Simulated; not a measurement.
System: Hg (R-3m, No. 166, 1 atom in the cell). Method: PBE-D4 (plane waves, PAW).

Run with plane-wave cutoff 520 eV, 20×20×20 k mesh, Fermi–Dirac smearing 0.05 eV, scalar-relativistic PAW data made under PBE.

Energies at three volumes about the minimum:

```
V (Å³/atom)  E − E_lowest (meV/atom)
-----------  -----------------------
24.805                          0.71
25.312                          0.00
25.818                          0.54
```

Problem. Fit a parabola by hand: where is the minimum, and what is the bulk modulus?

Solution. Slopes: (0.00 − 0.71)/(25.312 − 24.805) = -1.400 and (0.54 − 0.00)/(25.818 − 25.312) = 1.067 meV/Å³. Curvature E″ = 2 × (1.067 − (-1.400))/(25.818 − 24.805) = 4.871 meV/Å⁶. From the middle of the first interval, the slope vanishes at V0 = 25.0585 − (-1.400)/4.871 = 25.346 Å³/atom. B = V0 E″ = 25.346 × 4.871 meV/Å³ × 0.1602 GPa per meV/Å³ = 19.8 GPa. The full Birch–Murnaghan fit to all volumes gives V0 = 25.325 Å³/atom and B0 = 19.8 GPa.

Shape and atoms are relaxed at each volume.

Note: the relaxation could not lower the start's symmetry, so the cell can be a saddle point above a distorted one; the bulk modulus comes from volumes at which shape and atoms were relaxed.

The program is a code for electronic structure.
